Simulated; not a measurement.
Start of a relaxation of a one-dimensional Au body, 11 atoms a period:

```xyz
11
Lattice="14.0000 0.0000 0.0000 0.0000 14.0000 0.0000 0.0000 0.0000 9.7846" Properties=species:S:1:pos:R:3 pbc="T T T"
Au     8.4320     7.0000     0.0000
Au     6.0133     8.1046     0.8895
Au     6.7624     5.5533     1.7790
Au     8.1999     7.7902     2.6685
Au     5.5680     7.4118     3.5580
Au     7.5775     5.6705     4.4475
Au     7.5775     8.3295     5.3370
Au     5.5680     6.5882     6.2266
Au     8.1999     6.2098     7.1161
Au     6.7624     8.4467     8.0056
Au     6.0133     5.8954     8.8951
```

These are PBE (plane waves to 420 eV, PAW) values and carry that method's errors. Mesh 1×1×8. No spin polarisation. One-dimensional cell, images about 11 Å apart. A hypothetical model. Values not marked SOC lack spin–orbit coupling. Fermi–Dirac width 0.05 eV. Atoms and the period are free.

Problem. What does it relax into, and how much energy is released?

Solution. The free energy falls by 0.282 eV a period.

```xyz
11
Lattice="14.0000 0.0000 0.0000 0.0000 14.0000 0.0000 0.0000 0.0000 9.4095" Properties=species:S:1:pos:R:3 pbc="T T T"
Au     8.4861     7.0000     0.0000
Au     5.9778     8.1455     0.8554
Au     6.7546     5.4997     1.7108
Au     8.2455     7.8195     2.5662
Au     5.5161     7.4271     3.4217
Au     7.6001     5.6213     4.2770
Au     7.6001     8.3787     5.1325
Au     5.5161     6.5729     5.9879
Au     8.2455     6.1805     6.8433
Au     6.7546     8.5003     7.6987
Au     5.9778     5.8545     8.5541
```
